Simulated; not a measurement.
The reference is SiC in the zinc blende structure (space group F-43m, No. 216; a = 4.380 Å). Axes: x, y, z lie along the cube axes.

Level of theory: PBE, no SOC.

Strains are applied to the cell and any free atomic positions relax.

One change was made to it. Results:

```tsv
quantity	base	after
energy relative to the base (free energy F)	0 meV/atom	+0.3 meV/atom
band gap	1.37 eV	1.34 eV
shortest interatomic distance	1.896 Å	1.894 Å
```

Q: Name the change that was made.
A) tensor shear ε_xy = +1.71 %
B) tensor shear ε_xy = +1.14 %
C) tensor shear ε_xy = +0.29 %
D) tensor shear ε_xy = +1.43 %
E) tensor shear ε_xy = +2.00 %

A: C, tensor shear ε_xy = +0.29 %. For comparison, the band gap in the other runs: tensor shear ε_xy = +2.00 % gives 1.10 eV; tensor shear ε_xy = +1.71 % gives 1.15 eV; tensor shear ε_xy = +1.43 % gives 1.19 eV; tensor shear ε_xy = +1.14 % gives 1.24 eV.

Whether these cells are dynamically stable was not tested.
